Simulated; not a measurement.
The starting structures come from a database of crystals and need not be the phases stable at ambient conditions.

Data:

```
CELL_PARAMETERS angstrom
      2.71078     0.00000     0.00000
      0.00000     2.71078     0.00000
      0.00000     0.00000     3.73837
ATOMIC_POSITIONS crystal
  Fe 0.00000 0.00000 0.00000
  Pd 0.50000 0.50000 0.50000
```

The cell is taken as given; by LDA it stands under a pressure of -13.3 GPa.

Signs of the converged moments (0: under 0.4 μB), in the order of the atoms: + 0.

The collinear ferromagnetic order is imposed and was not compared with others. The moments are laid along axes of the conventional cell, in Cartesian components: c = (0.00, 0.00, 1.00); a = (1.00, 0.00, 0.00); a+b = (0.71, 0.71, 0.00). Mesh 18×18×14, Fermi-Dirac width 0.05 eV; energies are free energies at that width, and shape anisotropy is left out.

Question: Predict the easy direction and the energies of the other directions from LDA with self-consistent spin-orbit coupling.

Answer: Lowest: c. E(a) − E(c) = 0.16 meV a cell (0.96 MJ/m³); E(a+b) − E(c) = 0.16 meV a cell (0.96 MJ/m³).
